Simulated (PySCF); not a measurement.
PySCF 2.14.0, B3LYP/def2-tzvp, df: Fc1ccsc1, 9 atoms. The geometry is a generated start, not checked to be a minimum at this level.

```python
import time
import numpy
from pyscf import lib
from pyscf import gto, scf, dft, mp, cc, sgx
lib.logger.TIMER_LEVEL = 4
t0 = time.perf_counter()

mol = gto.M(
    atom='''
F     -1.69340000    -1.48650000     0.38240000
C     -0.78130000    -0.53430000     0.14450000
C      0.61030000    -0.78290000     0.14010000
C      1.32070000     0.36720000    -0.13130000
S      0.29200000     1.71980000    -0.37440000
C     -1.11110000     0.77010000    -0.11700000
H      1.06620000    -1.74650000     0.32460000
H      2.39370000     0.48450000    -0.19970000
H     -2.09710000     1.20860000    -0.16920000
''',
    basis='def2-tzvp',
    max_memory=16000,
    verbose=4,
)
mf = dft.RKS(mol, xc='b3lyp')
mf = mf.density_fit()
mf.chkfile = None
mf.kernel()
print('SCF converged:', mf.converged)
print('E(SCF) = %.10f' % mf.e_tot)
print('basis functions:', mol.nao_nr())
print('integrals held in memory:', getattr(mf, '_eri', None) is not None)
t1 = time.perf_counter()
print('wall of the SCF part: %.3f s' % (t1 - t0))
g = mf.nuc_grad_method()
g.kernel()
print('wall after the SCF: %.3f s' % (time.perf_counter() - t1))
print('run ended')
```

The program reports basis functions: 210, grid points: 119040.

Hardware: Arm Neoverse V2, 96 cores on 1 socket, no SMT, 1 L3 cache group.

Times are wall-clock medians of two to five runs, from launch to exit, with nothing else on the machine. Unless noted, each process is bound to its own block of adjacent cores. The build: PyPI wheel: OpenMP (GNU), a bundled serial OpenBLAS 0.3.3 under its C layer, NumPy's threaded OpenBLAS held to generic ARMv8 kernels, libcint, Libxc; another build can shift the numbers. Scratch files lie in a memory file system.

Started as
```bash
OMP_NUM_THREADS=32 OPENBLAS_NUM_THREADS=1 python -u run.py
```
(32 threads, 1 BLAS thread, mf.grids.level = 3 (default)) it takes 3.6 s and 13 Fock builds (products with the orbital Hessian counted alike).

### Question
Estimate the wall time with mf.grids.level = 0.

### Answer
About 1.8 s (3 runs within 1 %): 2.0× as fast. The grid goes from 119040 to 8920 points and the exchange-correlation step (SCF and gradient together) from 1.9 to 0.19 s. Change in the result: energy 16 meV/atom, forces (largest component) 270 meV/Å.
